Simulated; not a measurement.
A structure of Ag-slab on CeO2(111)-slab (a run towards one local minimum of the spacing) (layers strained to one cell) off equilibrium:

```xyz
64
Lattice="7.4878 0.0000 0.0000 -3.7439 6.4846 0.0000 0.0000 0.0000 35.1560" Properties=species:S:1:pos:R:3 pbc="T T T"
O      0.0000     0.0000     9.0000
O     -1.8720     3.2423     9.0000
O      3.7439     0.0000     9.0000
O      1.8720     3.2423     9.0000
Ce     0.0000     2.1616     9.7866
Ce    -1.8720     5.4039     9.7866
Ce     3.7439     2.1616     9.7866
Ce     1.8720     5.4039     9.7866
O      1.8720     1.0808    10.5733
O      0.0000     4.3231    10.5733
O      5.6159     1.0808    10.5733
O      3.7439     4.3231    10.5733
O      0.0000     2.1616    12.1466
O     -1.8720     5.4039    12.1466
O      3.7439     2.1616    12.1466
O      1.8720     5.4039    12.1466
Ce     1.8720     1.0808    12.9332
Ce     0.0000     4.3231    12.9332
Ce     5.6159     1.0808    12.9332
Ce     3.7439     4.3231    12.9332
O      0.0000     0.0000    13.7198
O     -1.8720     3.2423    13.7198
O      3.7439     0.0000    13.7198
O      1.8720     3.2423    13.7198
O      1.8720     1.0808    15.2931
O      0.0000     4.3231    15.2931
O      5.6159     1.0808    15.2931
O      3.7439     4.3231    15.2931
Ce     0.0000     0.0000    16.0798
Ce    -1.8720     3.2423    16.0798
Ce     3.7439     0.0000    16.0798
Ce     1.8720     3.2423    16.0798
O      0.0000     2.1616    16.8664
O     -1.8720     5.4039    16.8664
O      3.7439     2.1616    16.8664
O      1.8720     5.4039    16.8664
Ag     0.5348     1.5440    19.1061
Ag     0.0000     4.3231    19.1061
Ag     3.2091     0.6176    19.1061
Ag     2.6742     3.3967    19.1061
Ag     2.1394     6.1759    19.1061
Ag     5.3484     2.4703    19.1061
Ag    -2.6742     5.2495    19.1061
Ag     1.0697     3.0879    21.4559
Ag     0.5348     5.8671    21.4559
Ag     3.7439     2.1616    21.4559
Ag     3.2091     4.9407    21.4559
Ag     6.4181     1.2352    21.4559
Ag    -1.6045     4.0143    21.4559
Ag     1.6045     0.3088    21.4559
Ag     2.1394     1.8528    23.8057
Ag     1.6045     4.6319    23.8057
Ag     4.8136     0.9264    23.8057
Ag     4.2788     3.7055    23.8057
Ag     7.4878     0.0000    23.8057
Ag    -0.5348     2.7791    23.8057
Ag    -1.0697     5.5583    23.8057
Ag     0.5348     1.5440    26.1556
Ag     0.0000     4.3231    26.1556
Ag     3.2091     0.6176    26.1556
Ag     2.6742     3.3967    26.1556
Ag     2.1394     6.1759    26.1556
Ag     5.3484     2.4703    26.1556
Ag    -2.6742     5.2495    26.1556
```

Level of theory: PBE+D3(BJ) (plane waves to 420 eV, PAW). No spin–orbit coupling; the runs are not spin-polarised; cerium has no Hubbard term. Its k-point mesh 5×5×1, Fermi–Dirac width 0.05 eV. A dipole correction is on.

Q: What forces act on the atoms (eV/Å, in the order given)?

A: 
```csv
atom,Fx,Fy,Fz
O1,0.000,0.000,-0.332
O2,0.000,0.000,-0.332
O3,0.000,0.000,-0.332
O4,0.000,0.000,-0.332
Ce5,0.000,0.000,-0.267
Ce6,0.000,0.000,-0.267
Ce7,0.000,0.000,-0.267
Ce8,0.000,0.000,-0.267
O9,0.000,0.000,0.254
O10,0.000,0.000,0.255
O11,0.000,0.000,0.254
O12,0.000,0.000,0.254
O13,0.000,0.002,-0.227
O14,0.002,-0.001,-0.227
O15,0.000,0.000,-0.228
O16,-0.002,-0.001,-0.227
Ce17,-0.002,-0.002,-0.141
Ce18,0.000,0.000,-0.155
Ce19,0.002,-0.001,-0.141
Ce20,-0.001,0.002,-0.141
O21,0.000,0.000,0.391
O22,0.003,0.000,0.400
O23,-0.002,-0.002,0.400
O24,-0.001,0.003,0.400
O25,0.005,-0.016,0.043
O26,0.000,0.000,0.062
O27,0.012,0.012,0.043
O28,-0.016,0.004,0.043
Ce29,0.000,0.000,-0.627
Ce30,-0.019,0.076,-0.720
Ce31,0.075,-0.021,-0.720
Ce32,-0.056,-0.055,-0.720
O33,0.062,-0.041,0.496
O34,-0.067,-0.033,0.496
O35,0.000,0.000,0.628
O36,0.004,0.074,0.496
Ag37,-0.022,0.112,-0.045
Ag38,0.000,0.000,0.081
Ag39,-0.061,0.128,0.365
Ag40,0.141,-0.011,0.365
Ag41,-0.086,-0.076,-0.045
Ag42,-0.080,-0.117,0.365
Ag43,0.109,-0.037,-0.045
Ag44,0.039,0.004,0.015
Ag45,-0.023,0.031,0.015
Ag46,0.000,0.000,0.103
Ag47,0.069,0.009,-0.017
Ag48,-0.026,-0.064,-0.017
Ag49,-0.016,-0.036,0.015
Ag50,-0.043,0.055,-0.017
Ag51,0.001,-0.006,-0.110
Ag52,0.018,0.027,-0.131
Ag53,0.005,0.003,-0.110
Ag54,-0.005,0.002,-0.110
Ag55,0.000,0.000,-0.093
Ag56,0.015,-0.029,-0.131
Ag57,-0.033,0.002,-0.131
Ag58,-0.002,0.005,0.215
Ag59,0.000,0.000,0.190
Ag60,0.003,-0.004,0.201
Ag61,-0.005,0.000,0.201
Ag62,-0.003,-0.004,0.215
Ag63,0.002,0.005,0.201
Ag64,0.005,-0.001,0.215
```
